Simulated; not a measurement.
Starting geometry of a relaxation of a model of amorphous In21Ga21Zn21O84H, as an ab initio quench left it, thermal displacements included (the thermostat lags, so the frame can be far hotter than the set 300 K). It is a model cell: composition and starting density were chosen by hand, and all elements were melted together. Formal charges leave 1 electron over.

```
Ga21In21Zn21HO84
1.0
   12.41898     0.00000     0.00000
    0.00000    12.41898     0.00000
    0.00000     0.00000    12.41898
In Ga Zn O H
21 21 21 84 1
Cartesian
 10.64136   4.49943   8.70320
  6.78711   6.47243  12.27803
  9.44725   5.26505   2.65323
  6.90927   3.40982   0.68811
  2.66674   6.19493   4.06655
  6.53051  10.10747   0.63525
 12.28431   8.90246   6.43733
  0.77018   0.96887  10.53998
  5.94176   0.42626   2.78976
  0.49061   3.89104  11.69426
  6.74400   6.26306   8.95846
  5.55562  10.67570   6.21284
  9.25643   2.11902   3.33806
  8.31523  11.20968   3.98379
  9.10404  10.50396   7.16376
  4.69286   0.39440  11.97895
  1.96186   9.69076   8.97052
  8.26257   4.93254   5.81343
  7.24547   2.82262   9.56748
  0.28581   0.28862   3.77942
  9.88787   5.80177  11.88534
  4.00714   9.21660  11.10709
 10.52191   2.23562   0.30295
 11.64212  11.62556   0.88457
  6.81168  12.26796   9.01832
  9.80767   0.98877   8.93993
  9.28336   8.27294   4.71176
  2.29521   6.81177   7.16364
  3.77598   4.60849   1.68116
  0.22852   3.80328   2.92615
  3.76402   3.12284  11.30815
  1.16470   6.46273   1.04536
 10.54769   2.55653   6.22026
 12.32059   6.92819   9.17552
  1.89921   3.76693   8.80159
  8.55138   9.11182  10.66386
  5.43917   7.28156   5.55180
  2.84581  10.99764   0.91037
  4.44274   3.80179   7.74560
  5.83847   9.03141   8.81474
  4.56974   9.55437   3.43985
 11.25476  10.72978   9.41645
  3.83619   0.36323   8.90995
  1.77071   1.37317   0.88287
  3.63261   2.07427   2.76123
 11.18147  10.30316   3.58388
 11.39961  12.10470   6.15112
  0.94838   1.34112   7.58773
  2.70685   3.55810   5.58671
  2.48713   6.44037  10.84739
  5.92267   4.15803   3.96443
  7.07226   8.26211   3.17108
  9.68703   8.90864   1.10632
  8.39028   0.33666  12.25887
  0.44223   9.23400  11.89746
  1.32402   9.36468   2.68051
  4.36317   7.55464   1.32862
 12.08633   6.71196   3.91274
  7.60250   1.20102   6.41413
  2.27232  11.18435   5.88112
  4.42382   1.18802   5.87364
  9.29836   7.49194   7.90850
  0.22849   5.08787   6.46258
  6.56016  12.39880   0.69045
  5.80264  10.60147   2.62227
  6.11877   4.30795   8.19172
  1.13219   7.37975   2.86661
 11.03043  12.11057   2.67170
  1.79703   7.40777   9.06383
  8.60114   6.64184   4.13271
  0.63794   7.23649  11.76572
  1.44449   4.33527   4.28385
  7.95265   8.04566   9.20901
  8.68881   5.63028   7.65792
  2.85851   1.39946  11.13364
  4.41030  10.61710  12.19509
  3.53425   7.22695   5.82364
  0.69200   4.63689   1.33495
  6.12704   5.61012   5.23785
  4.69161   7.56493   3.29799
 10.98401   4.23266   6.49416
  1.08808  11.56137   0.90746
 11.19965   1.31564   7.53260
 10.29983   0.42015   0.09426
 11.24391   0.09755  10.07001
  3.76326  10.19730   5.06939
  3.05253   9.54187   2.06565
 10.92944   6.29973   1.35378
  7.58071   5.44619  10.74103
  8.43690   2.24097   0.21187
  3.11578   5.18979   7.80977
  5.46614   5.02284   0.77978
  1.23434   1.97030   2.63837
 10.83433   1.61139   4.68115
  8.09414   0.69188  10.13750
  2.94878   6.17528   1.47262
  6.40100   7.99933   1.25330
 10.59718   3.24714   1.98615
  8.06213   0.48150   2.93092
  9.44129   2.90621   9.05884
  8.25333   5.22821   1.04210
  4.41719   3.08587   5.98484
  3.45283   3.02192   0.86827
  6.11502   8.99521  10.82499
 10.08621  10.84432   5.12217
  1.76350   0.29245   8.83984
  0.41621   5.09332   8.61654
  6.70751  12.16904   5.28678
  0.74228  10.50951   4.03824
  5.24509  12.27944  10.02027
  8.52773   2.67939   5.92595
  9.47190  10.27367   9.53402
  1.75535   9.57634   7.00044
  0.89076   0.18333   5.88836
  1.25697   3.34128   6.93388
  8.59212   8.69215   6.32959
 10.71423   6.15415  10.01282
 11.42354   9.67748   0.69833
  4.17524   0.75242   3.93976
  8.16083   3.98568   3.78172
  0.61392   3.06077   9.83747
 11.21759   8.56154   4.43735
 12.41524   9.44614   9.84704
  6.58649  10.61411   7.96158
  0.15227   1.88929  12.32294
  5.98895   2.59360   2.57124
  8.83011  12.39340   7.56385
  5.57150   2.56802  11.45125
  8.54170  10.22583  12.38769
  9.26513   7.81963  11.86335
 11.22429  10.57953   7.46247
  0.91156   6.80922   5.92747
  3.77632  12.15934   6.98827
  3.45599   2.70460   9.08085
  2.24408  10.04507  11.21875
  8.66073   9.29263   2.87060
  3.42002   0.29253   1.17127
  6.21475   8.95190   4.90235
 10.79224   3.92567  11.70114
  5.76675   7.57377   7.56512
  6.39400   1.47710   7.98171
  3.95243   4.50725   3.57632
  4.05960   9.24750   9.19712
 11.30802   7.71167   7.90724
 11.35969   4.97003   3.78404
  3.76041   7.44056  11.73266
  2.48667   4.59233  10.89530
 11.60102   5.53382   1.80686
```

These are PBE, scalar-relativistic without spin-orbit coupling (plane waves to 420 eV, PAW) values and carry that method's errors. Sampling: the zone centre alone; Fermi-Dirac width 0.02 eV; collinear spin, started from a total moment of 1 μB (the moments died out). One k-point is coarse where levels lie close to the Fermi energy, as here: forces can move by some tenths of an eV/Å on a denser mesh. The cell is held.

Neighbours within In-In 3.12 Å, In-Ga 2.90 Å, In-Zn 2.90 Å, In-O 2.64 Å, In-H 2.08 Å, Ga-Ga 2.68 Å, Ga-Zn 2.68 Å, Ga-O 2.38 Å, Ga-H 1.84 Å, Zn-Zn 2.68 Å, Zn-O 2.46 Å, Zn-H 1.84 Å, O-O 1.58 Å, O-H 1.16 Å, H-H 0.90 Å count as bonded. Two cations that share two anions don't count as bonded, nor two that share one unless they lie closer than In-In 3.04 Å, In-Ga 2.82 Å, In-Zn 2.82 Å, Ga-Ga 2.61 Å, Ga-Zn 2.61 Å, Zn-Zn 2.61 Å.

What does the relaxation do?

The energy falls by 99 meV/atom in 28 steps, and the largest force component goes from 2.75 to 0.018 eV/Å. Self-consistency was reached. Stress components of up to 1.4 GPa stay. Mean coordination at one set of cut-offs (metal atoms count anions alone where O, N, F or Cl are present): In 5.14 to 5.43, Ga 4.43 to 4.38, Zn 4.00 to 4.05, O 3.40 to 3.48, H 1.00 to 1.00.

Which 12 atoms move most, and how (Å, apart from the cell's own change and a common shift)?


| atom | dx | dy | dz |
|---|---|---|---|
| Zn45 | 0.59 | 0.84 | 0.31 |
| O142 | 0.77 | 0.51 | -0.42 |
| O82 | -0.16 | 0.43 | -0.83 |
| O87 | -0.64 | 0.70 | 0.04 |
| O70 | 0.76 | -0.41 | 0.38 |
| Ga41 | -0.57 | 0.61 | -0.31 |
| Zn52 | -0.78 | 0.29 | 0.26 |
| O80 | -0.43 | 0.71 | -0.19 |
| O136 | -0.43 | -0.24 | 0.69 |
| O109 | -0.10 | -0.54 | 0.61 |
| O68 | 0.68 | -0.39 | 0.04 |
| O76 | -0.02 | -0.57 | 0.53 |
